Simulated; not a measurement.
## S on the 1x1 (100) surface of rock-salt TiC (cut with top plane C + Ti), one in a 2x2 cell, started at the site 'top C'

Host crystal: rock-salt TiC, a metal or without a clear band gap (PBE).

Method: PBE (plane waves to 420 eV, PAW).

Model: 33-atom slab, 6.6 Å thick at the start under the adsorbate (thin: gaps and levels are the slab's own), 5x5x1 mesh, Fermi-Dirac 0.1 eV, dipole correction, 16 atoms held, the rest relaxed; held to the start's symmetry, so lower structures may exist; spin-polarised, no spin-orbit, no U, no dispersion correction. The starting moment vanished. At the end it is bonded to C + 4 Ti. In PBE it is, or lies within 0.03 eV of, the lowest of the starts that converged.

| Quantity | Value |
|---|---|
| energy of the end state, in which the adsorbate paired with a surface C atom, against ⅛ S8(g) | -1.12 eV |
| work function of the top face | 4.77 eV |
| change of the work function | 0.31 eV |
| change of the step from the bottom to the top vacuum level, against the clean slab | 0.32 eV |
| energy released by relaxation | 0.35 eV |
| height of the binding atom over the mean of the host atoms within 0.3 Å of the top one | 1.682 Å |
| magnetic moment of the cell | 0.00 μB |
| largest move of a host atom | 0.15 Å |
| cost | roughly 14 core-minutes |

A negative adsorption energy means that the adsorbate is more stable on the surface than in its reference.
